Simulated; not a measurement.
The structure below was relaxed with PBE, scalar-relativistic without spin-orbit coupling.

Space group Fm-3m (No. 225); a = b = c = 7.959 Å, α = β = γ = 90.00°

| atom | site | symmetry | x | y | z |
|---|---|---|---|---|---|
| Ba | 4a | m-3m | 0.0000 | 0.0000 | 0.0000 |
| Sr | 4b | m-3m | 0.5000 | 0.5000 | 0.5000 |
| Ti | 8c | -43m | 0.2500 | 0.2500 | 0.2500 |
| O | 24d | m.mm | 0.0000 | 0.2500 | 0.2500 |

Problem. Write out a cell with all atoms.

Solution. 
```cif
data_Ba4O24Sr4Ti8
_chemical_formula_sum 'Ba4 Sr4 Ti8 O24'
_space_group_name_H-M_alt 'P 1'
_space_group_IT_number 1
_cell_length_a 7.95909
_cell_length_b 7.95909
_cell_length_c 7.95909
_cell_angle_alpha 90.000
_cell_angle_beta 90.000
_cell_angle_gamma 90.000
loop_
_space_group_symop_operation_xyz
  'x, y, z'
loop_
_atom_site_label
_atom_site_type_symbol
_atom_site_fract_x
_atom_site_fract_y
_atom_site_fract_z
_atom_site_occupancy
Ba1 Ba 0.00000 0.00000 0.00000 1
Sr1 Sr 0.50000 0.00000 0.00000 1
Ti1 Ti 0.25000 0.75000 0.75000 1
Ti2 Ti 0.25000 0.25000 0.75000 1
O1 O 0.00000 0.75000 0.75000 1
O2 O 0.00000 0.25000 0.75000 1
O3 O 0.25000 0.25000 0.00000 1
O4 O 0.25000 0.75000 0.00000 1
O5 O 0.75000 0.00000 0.75000 1
O6 O 0.25000 0.00000 0.75000 1
Ba2 Ba 0.00000 0.50000 0.50000 1
Sr2 Sr 0.50000 0.50000 0.50000 1
Ti3 Ti 0.25000 0.25000 0.25000 1
Ti4 Ti 0.25000 0.75000 0.25000 1
O7 O 0.00000 0.25000 0.25000 1
O8 O 0.00000 0.75000 0.25000 1
O9 O 0.25000 0.75000 0.50000 1
O10 O 0.25000 0.25000 0.50000 1
O11 O 0.75000 0.50000 0.25000 1
O12 O 0.25000 0.50000 0.25000 1
Ba3 Ba 0.50000 0.00000 0.50000 1
Sr3 Sr 0.00000 0.00000 0.50000 1
Ti5 Ti 0.75000 0.75000 0.25000 1
Ti6 Ti 0.75000 0.25000 0.25000 1
O13 O 0.50000 0.75000 0.25000 1
O14 O 0.50000 0.25000 0.25000 1
O15 O 0.75000 0.25000 0.50000 1
O16 O 0.75000 0.75000 0.50000 1
O17 O 0.25000 0.00000 0.25000 1
O18 O 0.75000 0.00000 0.25000 1
Ba4 Ba 0.50000 0.50000 0.00000 1
Sr4 Sr 0.00000 0.50000 0.00000 1
Ti7 Ti 0.75000 0.25000 0.75000 1
Ti8 Ti 0.75000 0.75000 0.75000 1
O19 O 0.50000 0.25000 0.75000 1
O20 O 0.50000 0.75000 0.75000 1
O21 O 0.75000 0.75000 0.00000 1
O22 O 0.75000 0.25000 0.00000 1
O23 O 0.25000 0.50000 0.75000 1
O24 O 0.75000 0.50000 0.75000 1
```
This is the conventional cell.

This is a hypothetical cell with one ordered arrangement of Ba and Sr, not a random alloy. The relaxation kept the symmetry of its starting cell; stability was not tested. No spin polarisation for BaSrTi2O6.
